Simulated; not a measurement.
CsCl-type SrO (model structure) was calculated with PBEsol (PAW).

Run with plane-wave cutoff 500 eV, 14×14×14 k mesh, Fermi–Dirac smearing 0.05 eV, scalar-relativistic PAW data made under PBE.

Cell (relaxed at this level):

Space group Pm-3m (No. 221); a = b = c = 3.080 Å, α = β = γ = 90.00°

```
atom  site  symmetry       x       y       z
----  ----  --------  ------  ------  ------
Sr      1a      m-3m  0.0000  0.0000  0.0000
O       1b      m-3m  0.5000  0.5000  0.5000
```

Problem. Predict the band gap.

Solution. 
band gap: 2.71 eV (on the SCF k mesh)

Note: the relaxation could raise the start's symmetry but not lower it, so the cell can be a saddle point.

Spin–orbit coupling is not included.

Computed values are for the static lattice.

A model structure was made by putting elements into a prototype or built by hand; it is no filed structure, need not be a known phase, and can be a saddle point held by its symmetry.

The program is a code for electronic structure.
